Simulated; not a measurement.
**Mg2Ge, response to strain**

Start from Mg$_{2}$Ge in the anti-fluorite structure (space group Fm-3m, No. 225; a = 6.286 Å).

Strains are applied to the cell and any free atomic positions relax.

Method: DFT with LDA, PAW potentials and a 420 eV plane-wave cutoff, no SOC.

```csv
isotropic strain (%),pressure (GPa)
-3,6.2
-2.5,?
-1,1.8
-0.5,0.9
0,0.0
1,-1.6
1.5,-2.3
2,-2.9
2.5,-3.6
```

Task: Fit P = P₀ − Bδ + Cδ² with δ = (1 + ε)³ − 1 to the rows shown and predict the withheld row.

Result: Least squares on the printed values gives P₀ = 0.0 GPa, B = 57.6 GPa, C = 151 GPa (largest residual 0.1 GPa); this predicts 5.0 GPa, and the run gives 5.0 GPa, in agreement.

Stability against distortions was not tested. The final runs are not spin-polarised.
